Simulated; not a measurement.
Defect: interstitial O in LiTaO3 (R3c), charge state -2. All values below come from PBE, PAW (plane waves to 420 eV).

Settings: 120 host sites, the relaxed PBE lattice, the Γ point alone, smearing 0.01 eV, spin-restricted, no image-charge correction. No zero-point or tunnelling terms. Spin-orbit coupling is left out. The charge state is imposed; whether it is stable for some Fermi level was not computed. Sites that were not tried may lie lower.

Barriers: single points on a 2×2×2 k-point mesh shifted by half a step along c at the bands' geometries.

Relaxed starting cell (atoms counted from 1):

```
CELL_PARAMETERS angstrom
     10.38265     0.00000     0.00000
     -5.19132     8.99164     0.00000
      0.00000     0.00000    13.92166
ATOMIC_POSITIONS crystal
  Li 0.00058 0.99765 0.29346
  Li 0.99883 0.50095 0.28179
  Li 0.49969 0.00027 0.28349
  Li 0.49831 0.49489 0.28356
  Li 0.33663 0.16642 0.11736
  Li 0.33491 0.66919 0.11818
  Li 0.83199 0.16933 0.11516
  Li 0.83301 0.66598 0.11637
  Ta 0.33164 0.16495 0.33439
  Ta 0.33408 0.66632 0.33462
  Ta 0.83187 0.16704 0.33420
  Ta 0.83472 0.66956 0.33654
  Ta 0.16571 0.33236 0.16638
  Ta 0.16497 0.83293 0.16698
  Ta 0.66634 0.33413 0.16744
  Ta 0.66804 0.83302 0.16705
  O  0.18844 0.18689 0.23710
  O  0.19135 0.68824 0.23669
  O  0.69003 0.18600 0.23588
  O  0.69101 0.68654 0.23664
  O  0.49298 0.30755 0.23315
  O  0.49435 0.80687 0.23508
  O  0.99359 0.30728 0.23703
  O  0.99557 0.80931 0.23617
  O  0.31326 0.00665 0.23520
  O  0.31174 0.50406 0.23728
  O  0.81160 0.00283 0.23780
  O  0.81221 0.50500 0.23614
  O  0.02094 0.16967 0.07177
  O  0.02379 0.67739 0.06927
  O  0.52572 0.17026 0.06835
  O  0.52366 0.67068 0.06828
  O  0.32952 0.35318 0.07233
  O  0.32766 0.85294 0.06932
  O  0.82933 0.35845 0.07347
  O  0.82905 0.85260 0.07009
  O  0.14813 0.48282 0.07573
  O  0.14742 0.97837 0.06937
  O  0.64415 0.47476 0.06802
  O  0.64692 0.97468 0.06938
  Li 0.34306 0.16992 0.60851
  Li 0.32702 0.65629 0.61927
  Li 0.82669 0.15103 0.61036
  Li 0.83343 0.66555 0.61659
  Li 0.17413 0.33177 0.43997
  Li 0.16068 0.83787 0.44991
  Li 0.66400 0.33298 0.45029
  Li 0.67596 0.83717 0.43977
  Ta 0.15741 0.30788 0.65841
  Ta 0.16609 0.83336 0.66713
  Ta 0.66755 0.33184 0.66826
  Ta 0.67033 0.83311 0.66215
  Ta 0.00508 0.01576 0.51379
  Ta 0.00058 0.49948 0.50085
  Ta 0.49743 0.99568 0.50160
  Ta 0.49644 0.49687 0.50173
  O  0.02254 0.35131 0.57071
  O  0.02695 0.85676 0.56761
  O  0.52710 0.35156 0.56717
  O  0.51149 0.84785 0.57294
  O  0.33053 0.47830 0.57089
  O  0.32622 0.97580 0.56815
  O  0.82930 0.47415 0.56950
  O  0.79432 0.95095 0.54869
  O  0.19444 0.20346 0.54172
  O  0.14550 0.67030 0.56937
  O  0.64596 0.16812 0.56935
  O  0.64376 0.66202 0.57278
  O  0.36752 0.34751 0.39413
  O  0.35540 0.83788 0.40170
  O  0.85622 0.33786 0.40288
  O  0.86590 0.84067 0.40247
  O  0.16092 0.02384 0.40283
  O  0.16241 0.51795 0.40294
  O  0.65662 0.01945 0.40004
  O  0.66459 0.52233 0.40402
  O  0.47843 0.14226 0.40324
  O  0.48214 0.64618 0.40405
  O  0.97504 0.14168 0.40691
  O  0.98179 0.64069 0.40253
  Li 0.15272 0.32786 0.89099
  Li 0.16506 0.83145 0.94906
  Li 0.66643 0.33224 0.95102
  Li 0.66198 0.83019 0.94630
  Li 0.99772 0.00309 0.76865
  Li 0.00562 0.49904 0.77625
  Li 0.50127 0.99603 0.78488
  Li 0.49864 0.50020 0.77858
  Ta 0.00037 0.00244 0.00098
  Ta 0.00318 0.50180 0.00325
  Ta 0.49982 0.99709 0.99905
  Ta 0.49543 0.49745 0.00020
  Ta 0.33347 0.16455 0.83339
  Ta 0.32841 0.65992 0.82791
  Ta 0.83347 0.16661 0.83563
  Ta 0.83255 0.66622 0.83550
  O  0.35501 0.01739 0.90265
  O  0.35564 0.51593 0.89976
  O  0.85366 0.01749 0.90510
  O  0.85573 0.52255 0.90520
  O  0.16293 0.14058 0.90291
  O  0.15955 0.63839 0.90197
  O  0.65686 0.14214 0.90204
  O  0.65959 0.64174 0.90132
  O  0.47903 0.33683 0.90189
  O  0.47821 0.83780 0.90097
  O  0.96426 0.33558 0.91714
  O  0.97852 0.83787 0.90285
  O  0.19077 0.00145 0.73745
  O  0.20046 0.51010 0.73214
  O  0.70761 0.01261 0.73208
  O  0.68938 0.50189 0.73591
  O  0.49586 0.18315 0.73536
  O  0.49997 0.69288 0.73615
  O  0.02693 0.23740 0.77417
  O  0.99363 0.68514 0.73460
  O  0.31325 0.30204 0.73207
  O  0.31338 0.81162 0.73596
  O  0.81417 0.31094 0.73760
  O  0.81206 0.80512 0.73294
  O  0.00157 0.09246 0.64538
```
Cell charge -2.

End state 1 differs by these moves (Å; atoms that move under 0.08 Å are left out):

```csv
atom,element,Δx,Δy,Δz
1,Li,-0.01,-0.03,-0.13
7,Li,0.00,0.08,-0.80
19,O,-0.07,-0.02,0.09
35,O,-0.05,0.08,0.14
41,Li,-0.17,0.01,0.11
42,Li,0.01,-0.01,-0.18
43,Li,0.03,0.06,-0.05
45,Li,-0.07,-0.01,0.28
46,Li,0.07,-0.05,0.00
48,Li,-0.04,-0.04,0.15
49,Ta,-0.18,0.17,0.31
52,Ta,-0.03,0.02,0.09
53,Ta,0.03,-0.14,-0.18
61,O,0.00,-0.11,-0.02
64,O,0.17,0.12,0.17
65,O,-0.38,-0.30,0.39
69,O,-0.06,-0.10,0.12
72,O,-0.08,-0.02,-0.04
81,Li,0.06,0.05,0.62
83,Li,0.03,-0.06,-0.11
85,Li,0.05,-0.13,0.09
87,Li,0.03,0.08,0.01
91,Ta,0.02,0.05,-0.06
95,Ta,0.21,0.07,-0.15
99,O,0.09,0.01,-0.09
102,O,0.00,-0.13,-0.05
103,O,0.04,-0.10,-0.05
107,O,-0.22,-0.28,0.33
110,O,0.00,0.24,-0.23
111,O,-0.16,-0.10,0.08
114,O,0.06,-0.05,0.05
115,O,-0.01,0.83,0.53
118,O,0.00,0.08,0.05
121,O,-0.65,0.40,0.88
```

Question: What is the computed forward and backward barriers to end state 1 (PBE, PAW)?

Answer: forward 0.67 eV, backward 0.67 eV; at the saddle point atom 121 has neighbours Li at 1.93, Li at 2.07; O at 2.35, O at 2.43, O at 2.48; Ta at 1.96 Å. The saddle point's order was not checked.

End state 2 differs by these moves (Å; atoms that move under 0.08 Å are left out):

```tsv
atom	element	Δx	Δy	Δz
1	Li	-0.04	-0.03	-0.12
12	Ta	-0.03	-0.10	-0.01
21	O	0.02	-0.06	-0.07
35	O	0.03	-0.06	-0.05
37	O	0.01	-0.06	-0.08
41	Li	-0.14	0.04	-0.09
42	Li	-0.13	0.32	0.03
43	Li	0.01	0.09	0.09
44	Li	-0.09	-0.08	-0.10
45	Li	-0.06	-0.06	-0.24
47	Li	-0.04	0.05	0.07
48	Li	-0.06	-0.12	0.18
49	Ta	0.11	0.30	-0.10
52	Ta	-0.03	-0.09	0.04
53	Ta	-0.03	-0.23	-0.13
56	Ta	-0.21	-0.11	0.04
58	O	-0.02	-0.16	-0.03
59	O	0.06	0.09	0.02
60	O	0.02	0.08	0.01
61	O	-0.07	0.50	0.29
64	O	0.07	0.08	0.15
65	O	0.30	0.91	-0.13
68	O	-0.08	0.03	-0.01
69	O	0.05	0.07	-0.20
72	O	-0.07	-0.05	-0.03
73	O	-0.01	0.08	0.09
81	Li	0.08	0.04	0.76
83	Li	0.02	-0.05	-0.09
85	Li	0.02	0.14	-0.42
95	Ta	0.07	-0.02	-0.09
107	O	0.11	0.03	-0.16
110	O	-0.06	-0.04	0.10
111	O	-0.07	-0.05	0.01
114	O	0.02	0.01	0.14
115	O	-0.12	-0.26	-0.45
121	O	0.75	0.20	-0.50
```

Question: What forward and backward barriers to end state 2 does PBE, PAW give?

Answer: forward 0.58 eV, backward 0.27 eV; at the saddle point atom 65 has neighbours Li at 2.00, Li at 2.05; O at 2.29, O at 2.36, O at 2.43; Ta at 2.07, Ta at 2.30, Ta at 2.48 Å. The saddle point's order was not checked.
